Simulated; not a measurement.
A computed series for TaN: response to strain

The parent structure is TaN in the rock salt structure (space group Fm-3m, No. 225; a = 4.418 Å; relaxed with 0.1 eV smearing). Axes: x, y, z lie along the cube axes.

Strains are applied to the cell and any free atomic positions relax; under biaxial strain the out-of-plane vector relaxes too.

Levels (PAW): PBE (420 eV, without spin-orbit coupling); r2SCAN (500 eV, no SOC); PBE+SOC (420 eV, with spin-orbit coupling).

Pressures by level, all at the geometries relaxed with PBE:

| case | PBE | r2SCAN | PBE+SOC |
|---|---|---|---|
| base | 0.0 GPa | -4.8 GPa | -0.1 GPa |
| biaxial strain +0.83 %, plane normal [001], relaxed out of plane | -4.1 GPa | -9.0 GPa | -4.2 GPa |
| isotropic strain −0.74 % | 7.7 GPa | 2.9 GPa | 7.6 GPa |
| isotropic strain +2.24 % | -18.8 GPa | -23.7 GPa | -18.8 GPa |
| tensor shear ε_xz = −0.70 % | 0.0 GPa | -4.8 GPa | 0.0 GPa |
| strain tensor (xx, yy, zz, yz, xz, xy) = (−1.02, −0.39, −0.78, +0.17, +0.05, +0.27) % | 7.6 GPa | 2.8 GPa | 7.5 GPa |

Single points use the geometry relaxed with PBE. Their cutoffs differ, which shifts pressures a little. The spin-orbit shifts are approximate. Stability against distortions was not tested. The runs without spin-orbit coupling are not spin-polarised. This is not the structure that TaN has at room temperature and ambient pressure.
